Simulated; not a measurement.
# What pressure 0.3 GPa does to Al2Cu

Consider Al2Cu (space group I4/mcm, No. 140; a = 6.0058 Å, c = 4.7897 Å).

One thing is altered: cell and atoms relaxed at a pressure of 0.3 GPa.

Computed with an electronic-structure code, r2SCAN, PAW, cutoff 500 eV, no SOC. Settings: 12×12×12 k-points, 0.05 eV Fermi–Dirac smearing.

| quantity | base | changed | shift |
|---|---|---|---|
| volume per atom | 14.40 Å³ | 14.36 Å³ | -0.04 Å³ |
| density | 4.52 g/cm³ | 4.53 g/cm³ | +0.01 g/cm³ |
| lattice parameter a | 6.006 Å | 6.001 Å | -0.005 Å |
| c/a ratio | 0.798 | unchanged within rounding | – |
| enthalpy H = E + PV relative to the base's energy | – | +0.03 eV/atom | – |
| band gap | zero | zero | – |

Load acts through the strain it causes; cell and atoms are relaxed under it. Stability against distortions was not tested. The final runs are not spin-polarised.
